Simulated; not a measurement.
Data:

End structure of the (21-33) surface of hcp Lu in its 1x1 cell, outermost plane spacing 0.16 Å in the ideal cut:

```yaml
crystal:
  lattice:
    - [6.49233, 0.00000, 0.00000]
    - [0.94708, 9.22962, 0.00000]
    - [0.00000, 0.00000, 26.00000]
  atoms:
    - { symbol: Lu, position: [0.34871, 0.90581, 0.31714] }
    - { symbol: Lu, position: [0.86659, 0.79255, 0.32323] }
    - { symbol: Lu, position: [0.43278, 0.25391, 0.34918] }
    - { symbol: Lu, position: [0.95495, 0.13853, 0.35612] }
    - { symbol: Lu, position: [0.52683, 0.60892, 0.38701] }
    - { symbol: Lu, position: [0.04232, 0.49499, 0.39383] }
    - { symbol: Lu, position: [0.62284, 0.95665, 0.42139] }
    - { symbol: Lu, position: [0.13891, 0.84669, 0.42940] }
    - { symbol: Lu, position: [0.71482, 0.30545, 0.45832] }
    - { symbol: Lu, position: [0.23160, 0.19777, 0.46426] }
    - { symbol: Lu, position: [0.80895, 0.65580, 0.49682] }
    - { symbol: Lu, position: [0.32824, 0.54868, 0.50318] }
    - { symbol: Lu, position: [0.90559, 0.00672, 0.53574] }
    - { symbol: Lu, position: [0.42237, 0.89903, 0.54168] }
    - { symbol: Lu, position: [0.99828, 0.35780, 0.57060] }
    - { symbol: Lu, position: [0.51435, 0.24784, 0.57861] }
    - { symbol: Lu, position: [0.09487, 0.70950, 0.60617] }
    - { symbol: Lu, position: [0.61036, 0.59557, 0.61299] }
    - { symbol: Lu, position: [0.18224, 0.06596, 0.64388] }
    - { symbol: Lu, position: [0.70441, 0.95058, 0.65082] }
    - { symbol: Lu, position: [0.27060, 0.41194, 0.67677] }
    - { symbol: Lu, position: [0.78848, 0.29867, 0.68286] }
```

Model: 22-atom slab, 9.9 Å thick at the start (thin: gaps and levels are the slab's own), 6x4x1 mesh, Fermi-Dirac 0.1 eV, dipole correction, single point; on the structure that PBE left under its start's symmetry; no spin, no spin-orbit, no U.

Question: Estimate the work function of the top face that r2SCAN, at the PBE geometry returns for this input.

Answer: 3.20 eV

Question: Predict the surface energy (mean of both faces) from r2SCAN, at the PBE geometry.

Answer: 1.31 J/m²
